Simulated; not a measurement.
## (Si)1/(GaP)5 zinc blende (110) superlattice on Si

A (110) superlattice of 1 layers of Si and 5 of GaP (both in the zinc blende type), in-plane lattice that of Si; the cell holds Si2Ga5P5.

Computed with PBE (plane waves to 420 eV, PAW). No spin–orbit coupling; PBE gaps are too small against experiment. Its k-point mesh 6×5×2, Fermi–Dirac width 0.01 eV.

```
Property                                                                                          Value
----------------------------------------------------------------------  -------------------------------
period                                                                                          11.70 Å
in-plane lattice vector                                                                         3.869 Å
strain of bulk GaP held on this lattice, in plane and along the normal  -0.63 and -0.70 %, then +0.36 %
PBE gap of the superlattice over the mesh and listed points off it                              1.09 eV
```

```yaml
crystal:
  lattice:
    - [3.86904, 0.00000, 0.00000]
    - [0.00000, 5.46735, 0.00000]
    - [0.00000, 0.00000, 11.70407]
  atoms:
    - { symbol: Si, position: [0.00000, 0.98432, 0.00000] }
    - { symbol: Si, position: [0.50000, 0.22781, 0.00000] }
    - { symbol: Ga, position: [0.50000, 0.49284, 0.16364] }
    - { symbol: P, position: [0.00000, 0.75089, 0.16386] }
    - { symbol: Ga, position: [0.00000, 0.00853, 0.33179] }
    - { symbol: P, position: [0.50000, 0.25930, 0.33427] }
    - { symbol: Ga, position: [0.50000, 0.50660, 0.50000] }
    - { symbol: P, position: [0.00000, 0.75817, 0.50000] }
    - { symbol: Ga, position: [0.00000, 0.00853, 0.66821] }
    - { symbol: P, position: [0.50000, 0.25930, 0.66573] }
    - { symbol: Ga, position: [0.50000, 0.49284, 0.83636] }
    - { symbol: P, position: [0.00000, 0.75089, 0.83614] }
```
